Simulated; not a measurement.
## How far PBE and r2SCAN part for La2O3, pressure 15 GPa

Take La₂O₃ (space group P-3m1, No. 164; a = 3.940 Å, c = 6.188 Å) as the base.

(Cell as relaxed with PBE.)

Levels (PAW, earlier PAW set): PBE (420 eV, no spin-orbit coupling); r2SCAN (500 eV, spin-orbit coupling left out).

Each level relaxes its own structure.

| base | PBE | r2SCAN |
|---|---|---|
| volume per atom | 16.64 Å³ | 16.43 Å³ |
| lattice parameter a | 394.0 pm | 393.5 pm |
| band gap | 3.83 eV | 4.23 eV |

Modification: a hydrostatic pressure of 15 GPa.

```json
[
 {"quantity": "band gap", "PBE": "3.84 eV", "r2SCAN": "4.17 eV"},
 {"quantity": "electron mass (principal values)", "PBE": "1.2, 1.3, 1.3 mₑ (at K)", "r2SCAN": "1.1 mₑ (at K)"},
 {"quantity": "lattice parameter a", "PBE": "386.9 pm", "r2SCAN": "387.3 pm"}
]
```

PBE's band gap lies 0.33 eV below r2SCAN's; PBE's lattice parameter a lies 0.4 pm below r2SCAN's (0.1 %). Neither level is exact; r2SCAN is the comparison here, not a measurement.

Load acts through the strain it causes; cell and atoms are relaxed under it. Masses are band curvatures over ±0.01 Å⁻¹ around the edge. Whether these cells are dynamically stable was not tested. No other phases were tried under pressure.
